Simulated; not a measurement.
Start of a relaxation of (GaSb)2/(InAs)10 zinc blende (001) superlattice on GaSb:

```
CELL_PARAMETERS angstrom
      4.39963     0.00000     0.00000
      0.00000     4.39963     0.00000
      0.00000     0.00000    36.95235
ATOMIC_POSITIONS crystal
  Ga 0.00000 0.00000 0.00000
  Sb 0.50000 0.00000 0.04195
  Ga 0.50000 0.50000 0.08391
  Sb 0.00000 0.50000 0.12586
  In 0.00000 0.00000 0.16764
  As 0.50000 0.00000 0.20925
  In 0.50000 0.50000 0.25086
  As 0.00000 0.50000 0.29247
  In 0.00000 0.00000 0.33408
  As 0.50000 0.00000 0.37569
  In 0.50000 0.50000 0.41730
  As 0.00000 0.50000 0.45891
  In 0.00000 0.00000 0.50052
  As 0.50000 0.00000 0.54213
  In 0.50000 0.50000 0.58373
  As 0.00000 0.50000 0.62534
  In 0.00000 0.00000 0.66695
  As 0.50000 0.00000 0.70856
  In 0.50000 0.50000 0.75017
  As 0.00000 0.50000 0.79178
  In 0.00000 0.00000 0.83339
  As 0.50000 0.00000 0.87500
  In 0.50000 0.50000 0.91661
  As 0.00000 0.50000 0.95822
```

These are PBE (plane waves to 420 eV, PAW) values and carry that method's errors. Spin–orbit coupling is left out. Its k-point mesh 7×7×1, Fermi–Dirac width 0.01 eV.

Held fixed: cell quantities a, b, angles; free forces relaxed under 0.02 eV/Å.

### Question
What does it relax into, and how much energy is released?

### Answer
The energy falls by 0.238 eV, and the end has space group Pmm2, which the start had and the run cannot lower.

```
CELL_PARAMETERS angstrom
      4.39963     0.00000     0.00000
      0.00000     4.39963     0.00000
      0.00000     0.00000    36.96027
ATOMIC_POSITIONS crystal
  Ga 0.00000 0.00000 0.99527
  Sb 0.50000 0.00000 0.03714
  Ga 0.50000 0.50000 0.07905
  Sb 0.00000 0.50000 0.12061
  In 0.00000 0.00000 0.16882
  As 0.50000 0.00000 0.21033
  In 0.50000 0.50000 0.25218
  As 0.00000 0.50000 0.29363
  In 0.00000 0.00000 0.33532
  As 0.50000 0.00000 0.37682
  In 0.50000 0.50000 0.41846
  As 0.00000 0.50000 0.45998
  In 0.00000 0.00000 0.50159
  As 0.50000 0.00000 0.54313
  In 0.50000 0.50000 0.58472
  As 0.00000 0.50000 0.62628
  In 0.00000 0.00000 0.66785
  As 0.50000 0.00000 0.70943
  In 0.50000 0.50000 0.75097
  As 0.00000 0.50000 0.79258
  In 0.00000 0.00000 0.83408
  As 0.50000 0.00000 0.87574
  In 0.50000 0.50000 0.91717
  As 0.00000 0.50000 0.95917
```
